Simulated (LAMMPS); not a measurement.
MD from the melt across the composition of Al (fcc) with a share x of Al sites Cu; each row has its own temperature.

Model: classical MD, pair style adp, file AlCu.adp (LAMMPS). The potential was made for crystalline Al-Cu phases, and its melts are far too sluggish: real alloys at x = 0.1 and 0.25 are ordinary, fast-diffusing liquids at these temperatures. At x = 0.75 and 0.9 the real alloys would be solid, so those melts are undercooled.

```tsv
x	volume	state	enthalpy	self-diffusion coefficient of Al (not corrected for cell size)	T (K)
0.1	17.069 ± 0.006 Å³/atom	liquid	-3.1031 ± 0.0007 eV/atom	(6.9 ± 0.3) × 10^-6 cm²/s	930
0.25	15.29 ± 0.01 Å³/atom	slow or partial motion within 60 ps, no clear phase	-3.217 ± 0.002 eV/atom	-	990
0.5	12.81 ± 0.03 Å³/atom	slow or partial motion within 60 ps, no clear phase	-3.366 ± 0.003 eV/atom	-	1090
0.75	12.622 ± 0.010 Å³/atom	slow or partial motion within 60 ps, no clear phase	-3.298 ± 0.002 eV/atom	-	1190
0.9	13.132 ± 0.004 Å³/atom	liquid	-3.1575 ± 0.0006 eV/atom	(2.9 ± 0.2) × 10^-6 cm²/s	1250
```

Caution (rows 0.1; 0.9): a run this short can hold a crystal over, or a liquid under, the potential's own melting point, which these runs don't give.

Caution (rows 0.25; 0.5; 0.75): enthalpy drifts during the constant-pressure average: a transition or slow ageing; the volumes and enthalpies of these rows are averages over the drift, not equilibrium values.

States go by the mean squared displacement: a species diffuses where it passes 1.5 Å², still rises and gives D over 1e-6 cm²/s; a crystal has left its structure where atoms lie 0.35 Å off their sites on average or a cubic box changes its shape by 3 %, or the axial ratios of another lie 8 % off the starting cell's, which the potential's own relaxation can also do.

Errors of D are the spread over four groups of atoms in one short run; a floor of about 5 %, a picked value, is safer.

The ± values are statistical; the model's systematic error is not in them.
